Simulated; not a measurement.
Consider MgSe in the wurtzite structure (space group P6_3mc, No. 186; a cell from a computed database, its experimental status unchecked).

```yaml
crystal:
  lattice:
    - [4.22280, 0.00000, 0.00000]
    - [-2.11140, 3.65705, 0.00000]
    - [0.00000, 0.00000, 6.81534]
  atoms:
    - { symbol: Mg, position: [0.66667, 0.33333, 0.49818] }
    - { symbol: Mg, position: [0.33333, 0.66667, 0.99818] }
    - { symbol: Se, position: [0.66667, 0.33333, 0.87682] }
    - { symbol: Se, position: [0.33333, 0.66667, 0.37682] }
```

Calculations: unnamed code, r2SCAN, PAW, cutoff 500 eV, no SOC, earlier PAW set.

Base values:

| Quantity | Value |
|---|---|
| Band gap | 3.35 eV |
| Pressure | 0.00 GPa |
| Gap character | direct at Γ |

Modification: the cell is scaled by 0.9842 in all directions, atoms relaxed at fixed cell.

Problem. Estimate the effect on the energy relative to the base.

Solution. The energy grows by 9.6 meV/atom.

Problem. Estimate the effect on the band gap.

Solution. The band gap grows by 0.23 eV to 3.58 eV.

Problem. How does this affect the pressure?

Solution. The pressure (mean of the normal stresses, compression positive) goes from zero to 2.60 GPa.

Problem. How does this affect the gap character?

Solution. The gap character stays direct at Γ.

The cells carry an imposed strain or load. No phonon test of stability was made. This is not the structure that MgSe has at room temperature and ambient pressure.
